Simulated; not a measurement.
Worked example: self-consistent single point of Pb₂W (P1, 6 atoms in the cell) in the unnamed code.

Method: LDA (PW92) with spin-orbit coupling, default PAW files made with PBE (plane waves; the unnamed code).

```
Pb2W
1.0
    0.00000     4.77426     4.77426
    4.77426     0.00000     4.77426
    4.77426     4.77426     0.00000
Pb W
4 2
Cartesian
  1.11765   1.16453   1.13581
  1.26213   3.53641   3.48072
  3.63609   1.24259   3.56907
  3.53104   3.65272   1.23613
  7.15680   7.06453   7.17187
  4.78046   4.82339   4.89056
```

Reference input (self-consistent single point, DFT, revPBE, plane waves, default PAW files made with PBE): kpoints.mp_grid.grid = 4 4 4; hamiltonian.xc = revpbe; hamiltonian.pseudopotentials = {kind: paw} (the program's default PAW files); scf.occupations.method = cold; scf.occupations.width = 0.136 eV. This run's input differs from it in these lines:

Unnamed-code input:
```diff
@@ -17,5 +17,8 @@
 hamiltonian:
-  xc: revpbe
+  xc: lda
   pseudopotentials:
     kind: paw
+magnetization:
+  noncollinear: true
+  spin_orbit: true
 scf:
```

The program printed (abridged):

```
SCF iter   1: F=—  HF=-66848.567627 eV  |F-HF|=—  |Δ(HF+E_count)|=         —  Δρ=1.93e-2  dr2=2.43e0  dr2_m=0.00e0 (ungated)  ethr=3.10e-3  |M|=0.00e0 ∫|m|=0.00e0 μB  |m|>n=0.0e0 m-floor=0.0e0 τ_xc=0.0e0  β_m=0.30  ⟨swp⟩=6.9  Hψ=17371  notcnv=0
all-band conjugate gradients solve this SCF's bands
preconditioner: auto → Kerker (q_TF=auto, 2.328 Å⁻¹)
spin=Noncollinear: Kerker preconditioning applied to the charge; magnetization (m_x, m_y, m_z) channels mix plain (no charge-response kernel on spin).
   [... lines left out ...]
SCF iter   9: F=—  HF=-66848.246817 eV  |F-HF|=—  |Δ(HF+E_count)|=   1.34e-4  S|Δr|=    0.00e0  Δρ=1.17e-5  dr2=5.23e-7  dr2_m=0.00e0 (ungated)  ethr=2.91e-8  |M|=0.00e0 ∫|m|=0.00e0 μB  |m|>n=0.0e0 m-floor=0.0e0 τ_xc=0.0e0  β_m=0.90  ⟨swp⟩=1.6  [...]
SCF iter  10: F=-66848.246817 eV  HF=-66848.246817 eV  |F-HF|=2.63e-8  |Δ(HF+E_count)|=   2.82e-8  S|Δr|=    0.00e0  Δρ=5.40e-6  dr2=5.32e-8  dr2_m=0.00e0 (ungated)  ethr=1.19e-10  |M|=0.00e0 ∫|m|=0.00e0 μB  |m|>n=0.0e0 m-floor=0.0e0 τ_xc=0.0e0  [...]
SCF 1 converged in 10 iterations: F = -66848.246817 eV  dr2 = 5.32e-8
Stability not checked (fill_not_monotonic)
Magnetization: |M| = 0.0000 μB,  M = (+0.0000, +0.0000, +0.0000) μB
Absolute magnetization: 0.0000 μB (∫|m|)
  site 0: m = (+0.0000, +0.0000, +0.0000) μB, |m| = 0.0000 μB  (R = 1.34 Å)
  site 1: m = (+0.0000, +0.0000, +0.0000) μB, |m| = 0.0000 μB  (R = 1.32 Å)
  site 2: m = (+0.0000, +0.0000, +0.0000) μB, |m| = 0.0000 μB  (R = 1.34 Å)
  site 3: m = (+0.0000, +0.0000, +0.0000) μB, |m| = 0.0000 μB  (R = 1.32 Å)
  site 4: m = (+0.0000, +0.0000, +0.0000) μB, |m| = 0.0000 μB  (R = 1.56 Å)
   [... lines left out ...]
Free energy (F): -66848.246817 eV
Fermi energy:    7.798252 eV
   [... lines left out ...]
  atom   6  W      0.07527901     0.09798882     0.30894815
--- Stress (GPa, compression-positive) ---
      -11.383990      -0.226471      -0.399368
       -0.226471     -11.554072      -0.107935
       -0.399369      -0.107935     -11.427225
  P = ⅓ Tr σ = -11.4551 GPa (-114.551 kbar)
  The stress holds the Pulay correction. Without it, at fixed plane waves, as pw.x and ABINIT print it: P = -11.4694 GPa
```

The run converged in 10 iterations. No starting moments were set, so it was held non-magnetic: the zero moments are imposed, and magnetic states were not tried. Against the reference run the pressure goes from -9.05 to -11.46 GPa and the largest force goes from 0.588 to 0.475 eV/Å.

The starting cell was generated: these elements placed on a structure prototype, without a prior relaxation; it need not be a known phase or ordering of this composition. Its atoms were displaced at random from the sites of space group no. 227. With a pressure of about -11 GPa the cell is away from its equilibrium volume at this level. The unnamed code's pressure includes its estimate of the finite-basis (Pulay) stress.

Cost on one core of a shared machine: roughly 4 min.
